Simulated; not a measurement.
Results of PBEsol (plane waves, PAW) for fluorite AuAl₂.

Run with plane-wave cutoff 520 eV, 18×18×18 k mesh, Fermi–Dirac smearing of a width set by the program, scalar-relativistic PAW data made under PBE.

Computed at the level's own relaxed cell.

Hill averages of the elastic tensor: K = 115.1 GPa, G = 41.1 GPa. Volume 18.027 Å³/atom, mean atomic mass 83.643 u.

### Question
Work out the density, the sound velocities of a polycrystal and the elastic Debye temperature, and Pugh's ratio at this level.

### Answer
ρ = 1.66054 × 83.643/18.027 = 7.705 g/cm³. v_l = √[(K + 4G/3)/ρ] = 4.696 km/s and v_t = √(G/ρ) = 2.310 km/s. The mean follows from 3/v_m³ = 1/v_l³ + 2/v_t³: v_m = 2.594 km/s. Θ_D = (ħ/k_B) v_m (6π²/V)^(1/3) = 76.38 K Å s/km × 2.594 × 1.4865 Å⁻¹ = 295 K, counting all atoms of the cell. K/G = 2.80, to be set beside Pugh's rough bound of 1.75 between brittle and ductile metals.

The program is a first-principles code.
